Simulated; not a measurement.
A structure of TiSe2 on TiSe2 (TiSe2 octahedral (1T); facing atoms over hollows or bridges) off equilibrium:

```
CELL_PARAMETERS angstrom
      3.48297     0.00000     0.00000
     -1.74149     3.01634     0.00000
      0.00000     0.00000    27.30000
ATOMIC_POSITIONS crystal
  Se 0.66667 0.33333 0.32967
  Ti 0.00000 0.00000 0.38645
  Se 0.33333 0.66667 0.44322
  Se 0.66667 0.33333 0.55678
  Ti 0.00000 0.00000 0.61355
  Se 0.33333 0.66667 0.67033
```

Calculation: PBE (plane waves to 420 eV, PAW). Scalar-relativistic, without spin–orbit coupling; the runs are not spin-polarised. Its k-point mesh 15×15×1, Fermi–Dirac width 0.05 eV. A dipole correction is on.

Question: What forces act on the atoms (eV/Å, in the order given)?

Answer: 
```csv
atom,Fx,Fy,Fz
Se1,0.000,0.000,-0.286
Ti2,0.000,0.000,0.051
Se3,0.000,0.000,0.155
Se4,0.000,0.000,-0.155
Ti5,0.000,0.000,-0.051
Se6,0.000,0.000,0.286
```
